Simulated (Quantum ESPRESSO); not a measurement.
# A worked fit of the energy of slabs against their depth, with one run withheld: the (001) slab of LiCl (cut from a parent of space group no. 225; 4 atoms in the cell)

```
LiCl
1.0
    3.64543     0.00000     0.00000
   -3.64543     3.64543     0.00000
    0.00000     0.00000    16.57769
Cl Li
2 2
Direct
  0.00000   0.50000   0.57775
  0.00000   0.00000   0.42225
  0.00000   0.00000   0.57775
  0.00000   0.50000   0.42225
```
(The smallest cell of the table.)

Method: PBEsol, GBRV 1.5 ultrasoft (PBESOL) pseudopotentials (plane waves; Quantum ESPRESSO).

Base settings: ecutwfc = 40 Ry; ecutrho = 200 Ry; occupations = smearing; smearing = fd; degauss = 0.0036749 Ry; mixing_mode = local-TF; potentials = {Cl: cl_pbesol_v1.4.uspp.F.UPF, Li: li_pbesol_v1.4.uspp.F.UPF}; K_POINTS = automatic 4 4 1 0 0 0; conv_thr = 1e-10 Ry; mixing_beta = 0.4.

The starting cell has typed, rounded lattice constants, without a prior relaxation at this level. The slab is cut from that crystal, and its faces are unrelaxed. Its lattice was rescaled by up to half a per cent. Spin polarisation is off, though cut faces can carry moments; a gap of a slab can lie between surface states.

Deep slabs follow E = 2Aγ + N·e, so a straight line through E against N gives the surface energy without a separate bulk run; a round N·e is taken off to keep the numbers short. The area A is 13.289 Å².

| atoms N | E − N·(-325.453 eV) (eV) |
|---|---|
| 4 | 0.3119 |
| 8 | 0.2511 |
| 12 | 0.1887 |
| 16 | ? |
| 20 | 0.0641 |
| 24 | 0.0016 |

Problem. Fit the line to the 5 rows given and predict the withheld one.

Solution. Means: x̄ = 13.600, ȳ = 0.16348. Σ(x − x̄)(y − ȳ) = -4.275 and Σ(x − x̄)² = 275.2, so b = -0.01554 and a = ȳ − b·x̄ = 0.37482; γ = a/2A = 0.226 J/m² (unrelaxed) and e = -325.4685 eV per atom. The largest residual of the fitted rows is 0.00076. At x = 16 the line gives 0.1262 eV. The run gave 0.1263 eV, a miss of 0.0001 eV. The rows were chosen because the form fits them, the withheld one included, so this shows the method and is no test of the form.
